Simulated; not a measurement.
Where the default PAW files enter, the runs use the earlier of the program's two default sets.

Evanescent states of VBiO4 (I4_1/a, 12 atoms a cell, 12.7 Å³ an atom) along the normal of (110)

Method: r2SCAN (plane waves, PAW).

No gap correction and no spin-orbit coupling.

Energies count from the valence-band top; κ is the least over a 6×6 mesh across the current.

```csv
E (eV),κ (1/Å),where
0.06,0.079,Γ
0.18,0.152,Γ
0.30,0.195,Γ
0.42,0.226,Γ
0.54,0.249,Γ
0.66,(withheld),Γ
0.78,(withheld),Γ
0.90,(withheld),Γ
1.02,(withheld),Γ
1.14,(withheld),Γ
1.26,(withheld),off Γ
1.38,(withheld),off Γ
1.50,(withheld),off Γ
1.62,(withheld),off Γ
1.74,(withheld),off Γ
1.86,0.264,off Γ
1.98,0.238,off Γ
2.10,0.204,off Γ
2.22,0.155,off Γ
2.34,0.049,off Γ
```

Complete the blanks.


- 0.66, κ (1/Å): 0.267
- 0.78, κ (1/Å): 0.281
- 0.90, κ (1/Å): 0.292
- 1.02, κ (1/Å): 0.301
- 1.14, κ (1/Å): 0.306
- 1.26, κ (1/Å): 0.309
- 1.38, κ (1/Å): 0.308
- 1.50, κ (1/Å): 0.303
- 1.62, κ (1/Å): 0.294
- 1.74, κ (1/Å): 0.282
